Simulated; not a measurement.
A computed series for MgSe: response to strain

Consider MgSe in the rock salt structure (space group Fm-3m, No. 225).

```cif
data_Mg4Se4
_chemical_formula_sum 'Mg4 Se4'
_space_group_name_H-M_alt 'Fm-3m'
_space_group_IT_number 225
_space_group_name_Hall '-F 4 2 3'
_cell_length_a 5.39130
_cell_length_b 5.39130
_cell_length_c 5.39130
_cell_angle_alpha 90.000
_cell_angle_beta 90.000
_cell_angle_gamma 90.000
loop_
_atom_site_label
_atom_site_type_symbol
_atom_site_symmetry_multiplicity
_atom_site_Wyckoff_symbol
_atom_site_fract_x
_atom_site_fract_y
_atom_site_fract_z
_atom_site_occupancy
Mg1 Mg 4 a 0.00000 0.00000 0.00000 1
Se1 Se 4 b 0.50000 0.50000 0.50000 1
```
(The calculation used a cell of 2 atoms; values per cell refer to that cell.)

Strains are applied to the cell and any free atomic positions relax.

The values are results of LDA (plane waves to 420 eV, PAW, spin-orbit coupling left out), not measurements.

```json
[
 {"isotropic strain (%)": "-3", "pressure (GPa)": "7.6"},
 {"isotropic strain (%)": "-2.5", "pressure (GPa)": "6.1"},
 {"isotropic strain (%)": "-2", "pressure (GPa)": "4.7"},
 {"isotropic strain (%)": "-1.5", "pressure (GPa)": "?"},
 {"isotropic strain (%)": "-0.5", "pressure (GPa)": "1.1"},
 {"isotropic strain (%)": "0", "pressure (GPa)": "0.0"},
 {"isotropic strain (%)": "0.5", "pressure (GPa)": "-1.0"},
 {"isotropic strain (%)": "1", "pressure (GPa)": "-1.9"},
 {"isotropic strain (%)": "2.5", "pressure (GPa)": "-4.4"}
]
```

Problem. Fit P = P₀ − Bδ + Cδ² with δ = (1 + ε)³ − 1 to the rows shown and predict the withheld row.

Solution. Least squares on the printed values gives P₀ = 0.0 GPa, B = 70.6 GPa, C = 178 GPa (largest residual 0.1 GPa); this predicts 3.5 GPa, and the run gives 3.4 GPa, in agreement.

No phonon test of stability was made.

The program is a quantum-chemistry and plane-wave code.
